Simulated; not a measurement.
We look at the energy change from cell B to cell A (Mg taken out, in a slab cell with nine atoms a plane). Reaction: cell B → cell A + Mg (atom). The sign is products less reactants.

Cell A: a slab of MgB2 (P6/mmm) cut along (0001), 89 atoms, hexagonal cell of 9.23 Å (73.8 Å²), symmetry P6mm, 10.4 Å thick under 16 Å of vacuum, in-plane vectors held at the crystal's; planes from bottom to top: Mg9 | B18 | Mg9 | B18 | Mg9 | B18 | Mg8, its two faces unlike (dipole correction applied); all atoms within 0.5 Å of the crystal's sites, so no reconstruction; spin state with PBE: run without spin, k-point mesh 3×3×1.
```
CELL_PARAMETERS angstrom
      9.23239     0.00000     0.00000
      4.61620     7.99549     0.00000
      0.00000     0.00000    26.47885
ATOMIC_POSITIONS crystal
  Mg 0.00000 0.00000 0.30452
  B  0.11115 0.11115 0.36781
  B  0.22223 0.22223 0.36784
  Mg 0.00000 0.00000 0.43508
  B  0.11112 0.11112 0.50018
  B  0.22223 0.22223 0.50017
  Mg 0.00000 0.00000 0.56630
  B  0.10983 0.10983 0.63250
  B  0.22195 0.22195 0.63237
  Mg 0.00000 0.33372 0.30441
  B  0.11117 0.44441 0.36792
  B  0.22223 0.55554 0.36784
  Mg 0.00000 0.33354 0.43505
  B  0.11115 0.44443 0.50010
  B  0.22223 0.55554 0.50017
  Mg 0.00000 0.33334 0.56528
  B  0.11080 0.44460 0.63212
  B  0.22195 0.55610 0.63237
  Mg 0.00000 0.33084 0.69397
  Mg 0.00000 0.66628 0.30441
  B  0.11115 0.77770 0.36781
  B  0.22230 0.88885 0.36781
  Mg 0.00000 0.66646 0.43505
  B  0.11112 0.77776 0.50018
  B  0.22224 0.88888 0.50018
  Mg 0.00000 0.66666 0.56528
  B  0.10983 0.78034 0.63250
  B  0.21966 0.89017 0.63250
  Mg 0.00000 0.66916 0.69397
  Mg 0.33372 0.00000 0.30441
  B  0.44441 0.11117 0.36792
  B  0.55554 0.22223 0.36784
  Mg 0.33354 0.00000 0.43505
  B  0.44443 0.11115 0.50010
  B  0.55554 0.22223 0.50017
  Mg 0.33334 0.00000 0.56528
  B  0.44460 0.11080 0.63212
  B  0.55610 0.22195 0.63237
  Mg 0.33084 0.00000 0.69397
  Mg 0.33333 0.33333 0.30398
  B  0.44441 0.44441 0.36792
  B  0.55559 0.55559 0.36792
  Mg 0.33333 0.33333 0.43503
  B  0.44443 0.44443 0.50010
  B  0.55557 0.55557 0.50010
  Mg 0.33333 0.33333 0.56487
  B  0.44460 0.44460 0.63212
  B  0.55540 0.55540 0.63212
  Mg 0.33333 0.33333 0.69502
  Mg 0.33372 0.66628 0.30441
  B  0.44446 0.77777 0.36784
  B  0.55559 0.88883 0.36792
  Mg 0.33354 0.66646 0.43505
  B  0.44446 0.77777 0.50017
  B  0.55557 0.88885 0.50010
  Mg 0.33334 0.66666 0.56528
  B  0.44390 0.77805 0.63237
  B  0.55540 0.88920 0.63212
  Mg 0.33084 0.66916 0.69397
  Mg 0.66628 0.00000 0.30441
  B  0.77770 0.11115 0.36781
  B  0.88885 0.22230 0.36781
  Mg 0.66646 0.00000 0.43505
  B  0.77776 0.11112 0.50018
  B  0.88888 0.22224 0.50018
  Mg 0.66666 0.00000 0.56528
  B  0.78034 0.10983 0.63250
  B  0.89017 0.21966 0.63250
  Mg 0.66916 0.00000 0.69397
  Mg 0.66628 0.33372 0.30441
  B  0.77777 0.44446 0.36784
  B  0.88883 0.55559 0.36792
  Mg 0.66646 0.33354 0.43505
  B  0.77777 0.44446 0.50017
  B  0.88885 0.55557 0.50010
  Mg 0.66666 0.33334 0.56528
  B  0.77805 0.44390 0.63237
  B  0.88920 0.55540 0.63212
  Mg 0.66916 0.33084 0.69397
  Mg 0.66667 0.66667 0.30398
  B  0.77777 0.77777 0.36784
  B  0.88885 0.88885 0.36781
  Mg 0.66667 0.66667 0.43503
  B  0.77777 0.77777 0.50017
  B  0.88888 0.88888 0.50018
  Mg 0.66667 0.66667 0.56487
  B  0.77805 0.77805 0.63237
  B  0.89017 0.89017 0.63250
  Mg 0.66667 0.66667 0.69502
```

Cell B: a slab of MgB2 (P6/mmm) cut along (0001), 90 atoms, hexagonal cell of 9.23 Å (73.8 Å²), symmetry P6/mmm, 10.3 Å thick under 16 Å of vacuum, in-plane vectors held at the crystal's; planes from bottom to top: Mg9 | B18 | Mg9 | B18 | Mg9 | B18 | Mg9; all atoms within 0.5 Å of the crystal's sites, so no reconstruction; spin state with PBE: run without spin, k-point mesh 3×3×1.
```
CELL_PARAMETERS angstrom
      9.23239     0.00000     0.00000
      4.61620     7.99549     0.00000
      0.00000     0.00000    26.47885
ATOMIC_POSITIONS crystal
  Mg 0.00000 0.00000 0.30457
  B  0.11111 0.11111 0.36789
  B  0.22222 0.22222 0.36789
  Mg 0.00000 0.00000 0.43503
  B  0.11111 0.11111 0.50000
  B  0.22222 0.22222 0.50000
  Mg 0.00000 0.00000 0.56497
  B  0.11111 0.11111 0.63211
  B  0.22222 0.22222 0.63211
  Mg 0.00000 0.00000 0.69543
  Mg 0.00000 0.33333 0.30457
  B  0.11111 0.44444 0.36789
  B  0.22222 0.55556 0.36789
  Mg 0.00000 0.33333 0.43503
  B  0.11111 0.44444 0.50000
  B  0.22222 0.55556 0.50000
  Mg 0.00000 0.33333 0.56497
  B  0.11111 0.44444 0.63211
  B  0.22222 0.55556 0.63211
  Mg 0.00000 0.33333 0.69543
  Mg 0.00000 0.66667 0.30457
  B  0.11111 0.77778 0.36789
  B  0.22222 0.88889 0.36789
  Mg 0.00000 0.66667 0.43503
  B  0.11111 0.77778 0.50000
  B  0.22222 0.88889 0.50000
  Mg 0.00000 0.66667 0.56497
  B  0.11111 0.77778 0.63211
  B  0.22222 0.88889 0.63211
  Mg 0.00000 0.66667 0.69543
  Mg 0.33333 0.00000 0.30457
  B  0.44444 0.11111 0.36789
  B  0.55556 0.22222 0.36789
  Mg 0.33333 0.00000 0.43503
  B  0.44444 0.11111 0.50000
  B  0.55556 0.22222 0.50000
  Mg 0.33333 0.00000 0.56497
  B  0.44444 0.11111 0.63211
  B  0.55556 0.22222 0.63211
  Mg 0.33333 0.00000 0.69543
  Mg 0.33333 0.33333 0.30457
  B  0.44444 0.44444 0.36789
  B  0.55556 0.55556 0.36789
  Mg 0.33333 0.33333 0.43503
  B  0.44444 0.44444 0.50000
  B  0.55556 0.55556 0.50000
  Mg 0.33333 0.33333 0.56497
  B  0.44444 0.44444 0.63211
  B  0.55556 0.55556 0.63211
  Mg 0.33333 0.33333 0.69543
  Mg 0.33333 0.66667 0.30457
  B  0.44444 0.77778 0.36789
  B  0.55556 0.88889 0.36789
  Mg 0.33333 0.66667 0.43503
  B  0.44444 0.77778 0.50000
  B  0.55556 0.88889 0.50000
  Mg 0.33333 0.66667 0.56497
  B  0.44444 0.77778 0.63211
  B  0.55556 0.88889 0.63211
  Mg 0.33333 0.66667 0.69543
  Mg 0.66667 0.00000 0.30457
  B  0.77778 0.11111 0.36789
  B  0.88889 0.22222 0.36789
  Mg 0.66667 0.00000 0.43503
  B  0.77778 0.11111 0.50000
  B  0.88889 0.22222 0.50000
  Mg 0.66667 0.00000 0.56497
  B  0.77778 0.11111 0.63211
  B  0.88889 0.22222 0.63211
  Mg 0.66667 0.00000 0.69543
  Mg 0.66667 0.33333 0.30457
  B  0.77778 0.44444 0.36789
  B  0.88889 0.55556 0.36789
  Mg 0.66667 0.33333 0.43503
  B  0.77778 0.44444 0.50000
  B  0.88889 0.55556 0.50000
  Mg 0.66667 0.33333 0.56497
  B  0.77778 0.44444 0.63211
  B  0.88889 0.55556 0.63211
  Mg 0.66667 0.33333 0.69543
  Mg 0.66667 0.66667 0.30457
  B  0.77778 0.77778 0.36789
  B  0.88889 0.88889 0.36789
  Mg 0.66667 0.66667 0.43503
  B  0.77778 0.77778 0.50000
  B  0.88889 0.88889 0.50000
  Mg 0.66667 0.66667 0.56497
  B  0.77778 0.77778 0.63211
  B  0.88889 0.88889 0.63211
  Mg 0.66667 0.66667 0.69543
```

Reference: an isolated Mg atom (singlet) in a box of 11 × 11 × 12 Å.

All numbers come from an electronic-structure code, plane waves with PAW, the program's default PAW set, cutoff 420 eV. The structures are at rest with PBE, within the held lattices. Neutral cells; Fermi-Dirac smearing of at most 0.05 eV in the solids, energies taken to zero width. Larger cells are relaxed from a start prepared with the learned potential CHGNet, on a coarser mesh till forces fall under 0.03 eV/Å, which some starts already meet. A dispersion term (D3(BJ), or D4 for r2SCAN) was computed beside these levels and is taken off wherever the name lacks it. No zero-point or thermal terms. The structures are the rest points that the relaxations reached, not proven lowest. No correction for cell size.

Problem. Estimate the value that PBE returns for this input.

Solution. 2.29 eV, for cell B → cell A + Mg (atom).
